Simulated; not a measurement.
Consider Bi2Se3 in the Bi2Te3 type structure (space group R-3m, No. 166; a = 4.144 Å, c = 28.445 Å (hexagonal axes)).

(Cell as relaxed with PBE-D3(BJ).)

Levels (PAW, earlier PAW set): PBE-D3(BJ) (420 eV, no spin-orbit coupling); r2SCAN+rVV10 (500 eV, scalar-relativistic without spin-orbit coupling).

Each level relaxes its own structure.

```csv
base,PBE-D3(BJ),r2SCAN+rVV10
volume per atom,28.21 Å³,29.03 Å³
lattice parameter a,7.832 bohr,7.833 bohr
band gap,0.16 eV,0.60 eV
```

Modification: a free-standing slab of 2 layers (10 atoms, 5 a layer) is cut normal to the stacking axis, with 15 Å of vacuum and the in-plane cell relaxed.

```csv
quantity,PBE-D3(BJ),r2SCAN+rVV10
excess energy per area of both faces (slab less bulk energy over the cell's area: twice a surface energy),0.41 J/m²,0.30 J/m²
shortest interatomic distance,5.402 bohr,5.382 bohr
thickness between the outermost nuclei,16.53 Å,16.76 Å
in-plane lattice parameter a,7.812 bohr,7.817 bohr
```

PBE-D3(BJ)'s excess energy per area of both faces lies 0.11 J/m² above r2SCAN+rVV10's; PBE-D3(BJ)'s shortest interatomic distance lies 0.020 bohr above r2SCAN+rVV10's (0.4 %); PBE-D3(BJ)'s thickness between the outermost nuclei lies 0.238 Å below r2SCAN+rVV10's; PBE-D3(BJ)'s in-plane lattice parameter a lies 0.0058 bohr below r2SCAN+rVV10's. Neither level is exact; r2SCAN+rVV10 is the comparison here, not a measurement.

The excess energy carries the mismatch between the slab's and the bulk's meshes. The gaps leave out spin-orbit coupling, which inverts the band edges of bulk Bi2Se3 at Γ and makes it a topological insulator, so they are not to be set against measured gaps. Stability against distortions was not tested. Bi2Se3 is truly a narrow-gap material.
